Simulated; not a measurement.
## RuSi: element substitutions

Take RuSi (space group P2_13, No. 198; a = 4.736 Å) as the base.

Each row replaces one element on all its sites; cell and atoms are relaxed.

Method: PBE (PAW; 420 eV plane waves; no SOC), earlier PAW set.

| variant | density | shortest interatomic distance | space group | band gap |
|---|---|---|---|---|
| base | 8.08 g/cm³ | 2.392 Å | P2_13 (No. 198) | 0.23 eV |
| Ru → C | [?] | [?] | [?] | 1.37 eV |
| Ru → Co | 6.64 g/cm³ | [?] | P2_13 (No. 198) | zero |
| Si → Cu | 10.29 g/cm³ | 2.470 Å | P2_13 (No. 198) | zero |

Question: What belongs in the blanks?

Answer: 
- Ru → C, density: 3.17 g/cm³
- Ru → C, shortest interatomic distance: 1.896 Å
- Ru → C, space group: F-43m (No. 216)
- Ru → Co, shortest interatomic distance: 2.316 Å

Whether these cells are dynamically stable was not tested. As relaxed here, CuRu is a hypothetical phase, not in the database extracts checked. Seeded moments were not kept for Ru → Co. All final runs are without spin polarisation. CuRu has a high density of states at the Fermi level and may be magnetic at this level. The size of RuSi's small gap depends on the functional. CoSi is a semimetal in reality too, so its zero gap is no error of the functional.
